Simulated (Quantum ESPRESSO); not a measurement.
# Quantum ESPRESSO run on NbC (P6_3/mmc, 4 atoms in the cell): self-consistent single point

Level of theory: PBEsol, GBRV 1.5 ultrasoft (PBESOL) pseudopotentials (plane waves; Quantum ESPRESSO).

Input:

```fortran
&CONTROL
 calculation = 'scf'
 outdir = './work'
 pseudo_dir = './'
 tprnfor = .true.
 tstress = .true.
/
&SYSTEM
 ibrav = 0
 nat = 4
 ntyp = 2
 ecutwfc = 40
 ecutrho = 320
 occupations = 'smearing'
 smearing = 'fermi-dirac'
 degauss = 0.0099958
/
&ELECTRONS
 conv_thr = 1e-10
 mixing_beta = 0.4
/
ATOMIC_SPECIES
Nb    92.9064  nb_pbesol_v1.uspp.F.UPF
C     12.0110  c_pbesol_v1.2.uspp.F.UPF
ATOMIC_POSITIONS {crystal}
Nb    0.33333333    0.66666667    0.25000000
Nb    0.66666667    0.33333333    0.75000000
C     0.33333333    0.66666667    0.75000000
C     0.66666667    0.33333333    0.25000000
K_POINTS {automatic}
8 8 6  0 0 0
CELL_PARAMETERS {angstrom}
   3.68897339     0.00000000     0.00000000
  -1.84448669     3.19474467     0.00000000
   0.00000000     0.00000000     4.43994200
```

The program printed (abridged):

```
     Message from routine setup:
     using ibrav=0 with symmetry is DISCOURAGED, use correct ibrav instead
     G-vector sticks info
     --------------------
     sticks:   dense  smooth     PW     G-vecs:    dense   smooth      PW
     Sum        1069     535    163                34043    12063    2077

     bravais-lattice index     =            0
     lattice parameter (alat)  =       6.9711  a.u.
     unit-cell volume          =     353.1145 (a.u.)^3
     number of atoms/cell      =            4
     number of atomic types    =            2
     number of electrons       =        34.00
     number of Kohn-Sham states=           21
     kinetic-energy cutoff     =      40.0000  Ry
     charge density cutoff     =     320.0000  Ry
     scf convergence threshold =      1.0E-10
     mixing beta               =       0.4000
     number of iterations used =            8  plain     mixing
     Exchange-correlation= SLA  PW   PSX  PSC
                           (   1   4  10   8   0   0   0)

     crystal axes: (cart. coord. in units of alat)
               a(1) = (   1.000000   0.000000   0.000000 )
               a(2) = (  -0.500000   0.866025   0.000000 )
               a(3) = (   0.000000   0.000000   1.203571 )

     reciprocal axes: (cart. coord. in units 2 pi/alat)
               b(1) = (  1.000000  0.577350 -0.000000 )
               b(2) = (  0.000000  1.154701  0.000000 )
               b(3) = (  0.000000 -0.000000  0.830861 )

     ./nb_pbesol_v1.uspp.F.UPF
     Pseudo is Ultrasoft + core correction, Zval = 13.0
     Using radial grid of  887 points,  6 beta functions with:
     Q(r) pseudized with  6 coefficients,  rinner =    1.000   1.000   1.000
                                                       1.000   1.000

     ./c_pbesol_v1.2.uspp.F.UPF
     Pseudo is Ultrasoft + core correction, Zval =  4.0
     Using radial grid of  721 points,  4 beta functions with:
     Q(r) pseudized with  8 coefficients,  rinner =    1.100   1.100   1.100

     atomic species   valence    mass     pseudopotential
     Nb               13.00    92.90640     Nb( 1.00)
     C                 4.00    12.01100     C ( 1.00)

     24 Sym. Ops., with inversion, found (12 have fractional translation)

   Cartesian axes

     site n.     atom                  positions (alat units)
         1        Nb     tau(   1) = (  -0.0000000   0.5773503   0.3008928  )
         2        Nb     tau(   2) = (   0.5000000   0.2886751   0.9026784  )
         3        C      tau(   3) = (  -0.0000000   0.5773503   0.9026784  )
         4        C      tau(   4) = (   0.5000000   0.2886751   0.3008928  )

     number of k points=    40  Fermi-Dirac smearing, width (Ry)=  0.0100
                       cart. coord. in units 2pi/alat
        k(    1) = (   0.0000000   0.0000000   0.0000000), wk =   0.0052083
        k(    2) = (   0.0000000   0.0000000   0.1384768), wk =   0.0104167
        k(    3) = (   0.0000000   0.0000000   0.2769536), wk =   0.0104167
   [... 37 lines left out ...]

     Dense  grid:    34043 G-vectors     FFT dimensions: (  40,  40,  48)

     Smooth grid:    12063 G-vectors     FFT dimensions: (  30,  30,  36)

     Initial potential from superposition of free atoms

     starting charge      33.9950, renormalised to      34.0000

     Self-consistent Calculation

     iteration #  1     ecut=    40.00 Ry     beta= 0.40
     Davidson diagonalization with overlap
     ethr =  1.00E-02,  avg # of iterations =  2.0

     total energy              =    -258.30510867 Ry
     estimated scf accuracy    <       2.17888109 Ry

     iteration #  2     ecut=    40.00 Ry     beta= 0.40
     Davidson diagonalization with overlap
     ethr =  6.41E-03,  avg # of iterations =  2.9

     total energy              =    -258.91138786 Ry
     estimated scf accuracy    <       0.18338465 Ry

     iteration #  3     ecut=    40.00 Ry     beta= 0.40
     Davidson diagonalization with overlap
     ethr =  5.39E-04,  avg # of iterations =  2.3

     total energy              =    -258.92107647 Ry
     estimated scf accuracy    <       0.02396446 Ry

   [... 7 blocks of this kind left out ...]

     iteration # 11     ecut=    40.00 Ry     beta= 0.40
     Davidson diagonalization with overlap
     ethr =  4.56E-11,  avg # of iterations =  1.1

     total energy              =    -258.93127918 Ry
     estimated scf accuracy    <       0.00000001 Ry

     iteration # 12     ecut=    40.00 Ry     beta= 0.40
     Davidson diagonalization with overlap
     ethr =  3.36E-11,  avg # of iterations =  2.3

     End of self-consistent calculation

          k = 0.0000 0.0000 0.0000 (  1475 PWs)   bands (ev):

   -39.8428 -39.6911 -16.3432 -16.0297 -16.0297 -15.7637 -15.7637 -15.5839
     2.9628   4.1073  10.7953  10.7953  11.0793  11.0793  12.4249  14.2646
    14.2646  15.5450  15.7970  17.6141  17.6141

          k = 0.0000 0.0000 0.1385 (  1481 PWs)   bands (ev):

   -39.8327 -39.7014 -16.2980 -16.0119 -16.0119 -15.7815 -15.7815 -15.6412
     3.1994   4.2403  10.6418  10.6418  10.9289  10.9289  11.8272  13.5289
    14.7645  14.7645  17.0511  17.7938  17.7938

   [... 38 blocks of this kind left out ...]

     the Fermi energy is    15.3597 ev

!    total energy              =    -258.93127918 Ry
     estimated scf accuracy    <          6.7E-11 Ry
     smearing contrib. (-TS)   =      -0.00785481 Ry
     internal energy E=F+TS    =    -258.92342437 Ry

     The total energy is F=E-TS. E is the sum of the following terms:
     one-electron contribution =     -47.61638085 Ry
     hartree contribution      =      40.91356949 Ry
     xc contribution           =     -43.78772451 Ry
     ewald contribution        =    -208.43288849 Ry

     convergence has been achieved in  12 iterations

     Forces acting on atoms (cartesian axes, Ry/au):

     atom    1 type  1   force =     0.00000000    0.00000000    0.00000000
   [... zero for the other atoms too ...]

     Total force =     0.000000     Total SCF correction =     0.000000

          total   stress  (Ry/bohr**3)                   (kbar)     P=      -34.21
  -0.00011975   0.00000000   0.00000000          -17.62        0.00        0.00
   0.00000000  -0.00011975  -0.00000000            0.00      -17.62       -0.00
   0.00000000  -0.00000000  -0.00045820            0.00       -0.00      -67.40

   JOB DONE.
```

The run converged in 12 iterations.

The starting cell comes from a database of computed structures (which also holds hypothetical and non-ambient phases and stackings), without a prior relaxation at this level. Its lattice was rescaled by a random factor within 2.5 % of one. Spin polarisation is off. With a pressure of about -3 GPa the cell is away from its equilibrium volume at this level.
